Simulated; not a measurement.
System: SiO2 (P4₁2₁2, No. 92). Method: r²SCAN+rVV10 (PAW).

Settings: plane-wave cutoff 560 eV, 8×8×6 k mesh (along the axes of the cell as run), Fermi–Dirac smearing 0.01 eV, scalar-relativistic PAW data made under PBE.

Shape and atoms are relaxed at each volume.

The direct gap at Γ against volume; x = 100 ln(V/13.487 Å³). One gap is withheld.

| V (Å³/atom) | x | gap (eV) |
|---|---|---|
| 12.947 | -4.09 | ? |
| 13.217 | -2.02 | 6.392 |
| 13.487 | 0.00 | 6.348 |
| 13.757 | 1.98 | 6.305 |
| 14.026 | 3.92 | 6.261 |

Problem. Fit a straight line to the rows shown, give the volume deformation potential and predict the withheld gap.

Solution. Means of the 4 rows: x̄ = 0.970, ȳ = 6.3265 eV. Σ(x − x̄)(y − ȳ) = -0.4316 and Σ(x − x̄)² = 19.604, so the slope is -0.0220 eV per unit of x, and dE_g/d ln V = -2.2 eV. At x = -4.09: 6.3265 + (-0.0220) × (-4.09 − (0.970)) = 6.438 eV. The run gives 6.436 eV, 0.002 eV below the line.

Note: the relaxed volume, 13.487 Å³/atom, lies below the 14.109 Å³/atom of the published cell; the bulk modulus comes from volumes at which shape and atoms were relaxed.
